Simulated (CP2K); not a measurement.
Input and output of a relaxation of the atoms for Ca₂Si (cubic antifluorite structure, Fm-3m, not the orthorhombic phase known for this compound; the displaced start has I4mm symmetry; 3 atoms in the cell, lattice held fixed) (CP2K).

Computed with CP2K 2026.2 with LDA (Pade form), GPW, DZVP-MOLOPT-SR-GTH basis, GTH-PADE potentials (GTH_POTENTIALS).

The change in words: one atom moved by 0.15 angstrom; EPS_SCF: 1e-06 → 1e-07; EXTRAPOLATION: default → USE_GUESS; MAX_FORCE: default → 0.001; RMS_FORCE: default → 0.0006. Reference geometry:
```
CELL_PARAMETERS angstrom
      5.04494     0.00000     0.00000
      2.52247     4.36904     0.00000
      2.52247     1.45635     4.11917
ATOMIC_POSITIONS crystal
  Ca 0.75000 0.75000 0.75000
  Ca 0.25000 0.25000 0.25000
  Si 0.00000 0.00000 0.00000
```

Reference input (self-consistent single point, DFT LDA (Pade form), GPW, DZVP-MOLOPT-SR-GTH basis, GTH-PADE potentials (GTH_POTENTIALS)): CUTOFF = 500 Ry; REL_CUTOFF = 40 Ry; SMEAR/METHOD = FERMI_DIRAC; ELECTRONIC_TEMPERATURE = 580.23 K; KPOINTS/SCHEME = MONKHORST-PACK 3 3 3; XC_FUNCTIONAL = PADE; Ca/BASIS_SET = DZVP-MOLOPT-SR-GTH-q10; Ca/POTENTIAL = GTH-PADE-q10; Si/BASIS_SET = DZVP-MOLOPT-SR-GTH-q4; Si/POTENTIAL = GTH-PADE-q4; METHOD = GPW; EPS_DEFAULT = 1e-10. This run's input differs from it in these lines:

```diff
@@ -2,3 +2,3 @@
   PROJECT scf
-  RUN_TYPE ENERGY_FORCE
+  RUN_TYPE GEO_OPT
   PRINT_LEVEL MEDIUM
@@ -14,2 +14,3 @@
       EPS_DEFAULT 1E-10
+      EXTRAPOLATION USE_GUESS
     &END QS
@@ -22,3 +23,3 @@
       SCF_GUESS ATOMIC
-      EPS_SCF 1E-6
+      EPS_SCF 1E-7
       MAX_SCF 100
@@ -71,3 +72,3 @@
       Ca       0.25000000     0.25000000     0.25000000
-      Si       0.00000000     0.00000000     0.00000000
+      Si       0.02102400     0.02102400    -0.02102400
     &END COORD
@@ -89,2 +90,18 @@
 &END FORCE_EVAL
+&MOTION
+  &GEO_OPT
+    OPTIMIZER BFGS
+    MAX_ITER 60
+    MAX_FORCE 1E-3
+    RMS_FORCE 6E-4
+  &END GEO_OPT
+  &PRINT
+    &CELL ON
+    &END CELL
+    &RESTART OFF
+    &END RESTART
+    &RESTART_HISTORY OFF
+    &END RESTART_HISTORY
+  &END PRINT
+&END MOTION
```

Log, with long lists cut:

```
 SCF WAVEFUNCTION OPTIMIZATION

  Step     Update method      Time    Convergence         Total energy    Change
     1 NoMix/Diag. 0.20E+00      -     2.06426191       -77.8103358543 -7.78E+01
     2 Broy./Diag. 0.20E+00      -     0.01653750       -77.2485549988  5.62E-01
     3 Broy./Diag. 0.20E+00      -     0.13054555       -77.2721541981 -2.36E-02
     4 Broy./Diag. 0.20E+00      -     0.00348290       -77.3692086658 -9.71E-02
     5 Broy./Diag. 0.20E+00      -     0.00438118       -77.4773653038 -1.08E-01
     6 Broy./Diag. 0.20E+00      -     0.00098942       -77.4789204598 -1.56E-03
   [... 10 lines left out ...]
    17 Broy./Diag. 0.20E+00      -     0.00000033       -77.4654715229  1.80E-06
    18 Broy./Diag. 0.20E+00      -     0.00000022       -77.4654671217  4.40E-06
    19 Broy./Diag. 0.20E+00      -     0.00000020       -77.4654643358  2.79E-06
    20 Broy./Diag. 0.20E+00      -     0.00000005       -77.4654644608 -1.25E-07
  *** SCF run converged in    20 steps ***

  Overlap energy of the core charge distribution:               0.00000000000000
  Self energy of the core charge distribution:               -154.92198820961698
  Core Hamiltonian energy:                                     35.71900879997169
  Hartree energy:                                              52.97870626439705
  Exchange-correlation energy:                                -11.24119026060533
  Electronic entropic energy:                                  -0.00000105490279
  Fermi energy:                                                 0.16881528360786

  Total energy:                                               -77.46546446075737
  Total energy (extrapolated to T->0):                        -77.46546393330598

                     Mulliken Population Analysis

   [... lines left out ...]
  Fermi energy:                                                 0.16886030546235
  Total energy:                                               -77.46654082040553
  Fermi energy:                                                 0.16887274599826
  Total energy:                                               -77.46686322761903
  Fermi energy:                                                 0.16887274756610
  Total energy:                                               -77.46686323253854
 ***                    GEOMETRY OPTIMIZATION COMPLETED                      ***
  Fermi energy:                                                 0.16887274756610
  Total energy:                                               -77.46686323253854
   [... lines left out ...]
       1     Ca       1          9.696677                              0.303323
       2     Ca       1          9.696676                              0.303324
       3     Si       2          4.606647                             -0.606647
 # Total charge                             24.000000                 -0.000000

 ENERGY| Total FORCE_EVAL ( QS ) energy [hartree]            -77.466863232538543
```

The run converged. 

Summary of the result:
* **Free energy E − TS**: -2107.9807 eV
* **Top of the valence band (on the code's own zero)**: 4.06 eV
* **Gap on the k-point mesh**: 1.03 eV (the 3 × 3 × 3 mesh leaves out the zone-boundary point X, so the true gap can be smaller)
* **Pressure**: -1.56 GPa
* **Relaxation steps**: 5

The starting cell comes from a database of computed structures (which also holds hypothetical and non-ambient phases and stackings), without a prior relaxation at this level. Its lattice was rescaled by up to half a per cent. For this run, on top of that: one atom moved by 0.15 angstrom. Values carry the incompleteness of an atom-centred basis.

Cost on one core of a shared machine: roughly 2 min.
